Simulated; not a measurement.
BaSnO₃ under load (space group Cmmm), the program with PBEsol with spin-orbit coupling, rigid bands. Condition of this run: uniaxial stress along [110] of 2 GPa (compression positive) (the target of the relaxation). Band gap 0.90 eV, N_c = 1.81e18 cm⁻³ and N_v = 2.68e20 cm⁻³ at 300 K, conductivity masses along x (a = (4.11, -0.02, 0.00) Å; b = (-0.02, 4.11, 0.00) Å; c = (0.00, 0.00, 4.13) Å) of 0.174 mₑ (electrons) and 1.79 mₑ (holes). Take k_BT = 0.02585 eV.

**Question.** What thermal injection velocity √(2k_BT/πm) limits a ballistic channel along the direction named?

**Answer.** 1.29e7 cm/s for electrons and 4.02e6 cm/s for holes, a ratio of √(m_h/m_e) = 3.21, for dilute carriers.

**Question.** Find the intrinsic carrier density and the intrinsic Fermi level.

**Answer.** n_i = √(N_c N_v) exp(−E_g/2k_BT) = 2.20e19 × exp(−17.41) = 6.1e11 cm⁻³. The level lies (k_BT/2) ln(N_v/N_c) = 65 meV from mid-gap (positive towards the conduction band). Each 0.1 eV added to the gap lowers n_i by a factor of 6.9.

**Question.** A film of it is 5 nm thick, with its normal along the direction named. Estimate the confinement energies in an infinite well.

**Answer.** ħ²π²/(2m t²) = 0.376 eV·nm²/(m/mₑ × t²) gives 86.4 meV for electrons and 8.40 meV for holes, so the gap would widen to about 0.99 eV. Finite barriers and nonparabolic bands lower this, and with several valleys or bands the heaviest mass along the normal sets the lowest level, not this average.

Rigid bands with the computed gap; masses take one relaxation time for all states.
